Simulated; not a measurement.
Adsorption energy and surface dipole of F on the 1x1 (001) (indexed on the two-atom tetragonal cell) surface of TiAl (cut with top plane Al), one in a 2x2 cell, started at the site 'bridge Al-Al (span 2.8 Å)', worked from the runs' numbers; total energies count from the potentials' own zero.

The numbers are results of RPBE, at the PBE geometry (plane waves to 420 eV, PAW), not measurements.

Slab: 21 atoms, 7.9 Å thick at the start under the adsorbate (thin: gaps and levels are the slab's own); k 5x5x1, smearing 0.1 eV, dipole-corrected; single point; on the structure that PBE left under its start's symmetry; no spin, no spin-orbit, no U, no dispersion correction. At the end it is bonded to 2 Al. In PBE it is, or lies within 0.03 eV of, the lowest of the starts that converged; the order may differ at this level.

```
quantity                                                            value
----------------------------------------------------------  -------------
slab with the adsorbate                                     -27331.293 eV
clean slab, same cell and mesh                              -26519.245 eV
reference, ½ F2(g)                                            -807.793 eV
area of the cell                                                 31.93 Å²
change of the step from the bottom to the top vacuum level      -0.001 eV
```

What is the adsorption energy against this reference?

E(slab + adsorbate) − E(slab) − E(reference) = -4.26 eV, so in this state the adsorbate is more stable than in the reference, at a coverage of 3.13 a nm².
